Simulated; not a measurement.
A structure of TiSe2 on TaSe2 (TaSe2 trigonal-prismatic (1H); TiSe2 octahedral (1T); layers strained to one cell) off equilibrium:

```
CELL_PARAMETERS angstrom
      3.43743     0.00000     0.00000
     -1.71871     2.97690     0.00000
      0.00000     0.00000    27.56000
ATOMIC_POSITIONS crystal
  Se 0.66667 0.33333 0.32656
  Ta 0.33333 0.66667 0.38752
  Se 0.66667 0.33333 0.44848
  Se 0.00000 0.00000 0.56096
  Ti 0.33333 0.66667 0.61720
  Se 0.66667 0.33333 0.67344
```

Calculation: PBE (plane waves to 420 eV, PAW). No spin–orbit coupling; the runs are not spin-polarised. Its k-point mesh 15×15×1, Fermi–Dirac width 0.05 eV. A dipole correction is on.

### Question
What forces act on the atoms (eV/Å, in the order given)?

### Answer
```csv
atom,Fx,Fy,Fz
Se1,0.000,0.000,-0.161
Ta2,0.000,0.000,0.100
Se3,0.000,0.000,-0.027
Se4,0.000,0.000,-0.362
Ti5,0.000,0.000,-0.070
Se6,0.000,0.000,0.520
```
